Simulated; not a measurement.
## Smallest direct gap on the k points sampled of SbTeI (C2/m, No. 12; structure not from a measured cell) at several levels of theory

No measured value is used here.

| level (code) | value (eV) |
|---|---|
| LDA | 1.00 |
| PBE+SOC | 0.90 |
| PBEsol | 1.03 |
| r²SCAN+SOC | 1.11 |
| HSE06+SOC | 1.47 |
| PBE0 | 2.17 |

At these levels the smallest gap is indirect and lower: LDA 0.66, PBE+SOC 0.59, PBEsol 0.66, r²SCAN+SOC 0.79, HSE06+SOC 1.06, PBE0 1.75 eV. Computed values are for a static lattice. Levels without +SOC have no spin–orbit coupling; where heavier elements are present it shifts gaps, mostly down, and can invert bands.  Values are at the PBEsol cell. Cutoffs and k meshes differ between the levels. The program's density-functional and Hartree–Fock values are scalar-relativistic unless marked +SOC, with PAW data made under PBE.

The program is a first-principles code.
